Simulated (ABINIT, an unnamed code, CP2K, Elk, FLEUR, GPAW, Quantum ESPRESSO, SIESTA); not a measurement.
**One structure in several programs: ZnTe (P1, 2 atoms in the cell)**

Self-consistent single point, at a second geometry (atoms moved at random). First geometry:

```yaml
crystal:
  lattice:
    - [0.00000, 3.03575, 3.03575]
    - [3.03575, 0.00000, 3.03575]
    - [3.03575, 3.03575, 0.00000]
  atoms:
    - { symbol: Zn, position: [0.50000, 0.50000, 0.50000] }
    - { symbol: Te, position: [0.25000, 0.25000, 0.25000] }
```

Second geometry:
```yaml
crystal:
  lattice:
    - [0.00000, 3.03575, 3.03575]
    - [3.03575, 0.00000, 3.03575]
    - [3.03575, 3.03575, 0.00000]
  atoms:
    - { symbol: Zn, position: [0.49417, 0.49737, 0.50016] }
    - { symbol: Te, position: [0.25583, 0.25263, 0.24984] }
```

Shared settings, as the unnamed code writes them: kpoints.mp_grid.grid = 6 6 6; scf.occupations.method = fixed. Potentials and cutoffs stand in the table.

```
code                                                                                                                                model  ΔF from the first geometry (meV/atom)  pressure (GPa)  largest force (eV/Å)  gap on the mesh (eV)           cutoff
----------------  -----------------------------------------------------------------------------------------------------------------------  -------------------------------------  --------------  --------------------  --------------------  ---------------
FLEUR                                                                        PBE, all-electron FLAPW (FLEUR), scalar-relativistic valence                                    5.8               –                 0.374                 1.258  Kmax 4.4 1/bohr
CP2K                                                              PBE, GPW, DZVP-MOLOPT-SR-GTH basis, GTH-PBE potentials (GTH_POTENTIALS)                                    6.7            3.53                 0.415                 1.357      grid 600 Ry
Quantum ESPRESSO                                                          PBE, PseudoDojo standard norm-conserving (PBE) pseudopotentials                                    5.7            2.66                 0.370                 1.246            85 Ry
unnamed                                                                                                                    PBE, PAW files                                    5.7            2.65                 0.368                 1.248          default
GPAW                                                                                         PBE, GPAW PAW datasets PBE (gpaw-data 1.0.1)                                    5.7            2.46                 0.370                 1.265           800 eV
ABINIT                                                                                                        PBE, PAW (JTH v2.0 PBE PAW)                                    5.9            2.82                 0.380                 1.277            30 Ha
SIESTA            GGA PBE, numerical atomic orbitals TZP, PseudoDojo PBE standard norm-conserving potentials (rewritten from UPF to PSML)                                    6.4            1.75                 0.414                 1.515      grid 350 Ry
Elk                                        PBE, all-electron FP-LAPW, Elk's shipped species files, APW+lo basis with extra local orbitals                                    5.6               –                 0.363                 1.232       rgkmax 7.5
```

A dash marks a value that a program does not give, or that is left out as unsure.

Gaps are read on the mesh.

On the unnamed code's run: spin-orbit coupling is off.

The spread over the programs that give each value: ΔF from the first geometry within 1.1 meV/atom; pressure within 1.78 GPa; largest force within 0.052 eV/Å; gap on the mesh within 0.283 eV.

CP2K and SIESTA use small atom-centred bases, whose incompleteness enters pressures, forces and empty levels differently from a plane-wave cutoff. FLEUR and Elk treat all electrons, but the usual bases taken here (sphere radii, linearisation, local orbitals, empty states) were not tested for convergence, so the values are no reference for the others. The unnamed code's pressure is given at a fixed set of plane waves, as the other plane-wave codes print theirs; with its correction for the finite basis it is 2.71 GPa. In the gap, SIESTA (by 0.258) lies more than 0.12 eV from the median of the plane-wave programs.

The starting cell comes from a database of computed structures (which also holds hypothetical and non-ambient phases and stackings), without a prior relaxation at this level. Its lattice was rescaled by a random factor within 2.5 % of one. For this run, on top of that: atoms moved at random.

Keys are those of the unnamed code.
